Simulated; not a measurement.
# KNbO3: response to strain

Base system: KNbO3 (space group P4mm, No. 99; a = 3.975 Å, c = 4.110 Å). Axes: x, y, z lie along a, b, c of the conventional cell.

Strains are applied to the cell and any free atomic positions relax; under biaxial strain the out-of-plane vector relaxes too.

Levels (PAW, earlier PAW set): r2SCAN (500 eV, scalar-relativistic without spin-orbit coupling); HSE06 (420 eV, spin-orbit coupling left out).

Band gaps by level, all at the geometries relaxed with r2SCAN:

| case | r2SCAN | HSE06 |
|---|---|---|
| base | 2.01 eV | 2.91 eV |
| biaxial strain +0.52 %, plane normal [001], relaxed out of plane | 1.97 eV | ___ |
| isotropic strain −2.40 % | 2.16 eV | ___ |
| uniaxial strain ε_yy = +1.43 % | 1.96 eV | ___ |

Complete the table.


- biaxial strain +0.52 %, plane normal [001], relaxed out of plane, HSE06: 2.87 eV
- isotropic strain −2.40 %, HSE06: 3.07 eV
- uniaxial strain ε_yy = +1.43 %, HSE06: 2.86 eV

Single points use the geometry relaxed with r2SCAN. HSE06 was sampled on its mesh, a few special points and the semilocal edge points, so its gap is an upper bound. Whether these cells are dynamically stable was not tested. This is not the structure that KNbO3 has at room temperature and ambient pressure.
